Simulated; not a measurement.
Consider Be in the hcp (Mg type) structure (space group P6_3/mmc, No. 194; a = 2.2627 Å, c = 3.5664 Å; relaxed with 0.1 eV smearing). Axes: x lies along a and z along c of the hexagonal cell.

The values are results of PBE, no spin-orbit coupling, not measurements.

Base values:

The pressure comes out as 0.0 GPa.

Perturbation: uniaxial strain ε_xx = −2.50 %, all other strain components held at zero, atoms relaxed at fixed cell.

What happens to the energy relative to the base and pressure?

The energy goes up by 5.3 meV/atom; the pressure (mean of the normal stresses, compression positive) goes from zero to 3.2 GPa.

No phonon test of stability was made.
